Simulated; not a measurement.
**A computed series for Be: response to strain**

The parent structure is Be in the hcp (Mg type) structure (space group P6_3/mmc, No. 194; a = 2.2627 Å, c = 3.5664 Å; relaxed with 0.1 eV smearing). Axes: x lies along a and z along c of the hexagonal cell.

Strains are applied to the cell and any free atomic positions relax.

Computed with Kohn–Sham DFT with the PBE functional, run with PAW and 420 eV plane waves, without spin-orbit coupling.

Notes on the quantities. energy relative to the base: free energy F; pressure: mean of the normal stresses, compression positive.

| change | energy relative to the base | pressure | shortest interatomic distance |
|---|---|---|---|
| base | 0 meV/atom | 0.0 GPa | 221.1 pm |
| tensor shear ε_xz = +1.71 % | +4.8 meV/atom | 0.1 GPa | 218.0 pm |
| tensor shear ε_xz = +2.00 % | +6.5 meV/atom | 0.1 GPa | 217.5 pm |
| tensor shear ε_xz = +1.43 % | +3.3 meV/atom | 0.1 GPa | 218.5 pm |
| tensor shear ε_xz = +0.29 % | +0.1 meV/atom | 0.0 GPa | 220.5 pm |
| tensor shear ε_xz = +1.14 % | +2.1 meV/atom | 0.0 GPa | 219.0 pm |
| tensor shear ε_xz = +0.57 % | +0.5 meV/atom | 0.0 GPa | 220.0 pm |
| tensor shear ε_xz = +0.86 % | +1.2 meV/atom | 0.0 GPa | 219.5 pm |

Stability against distortions was not tested.
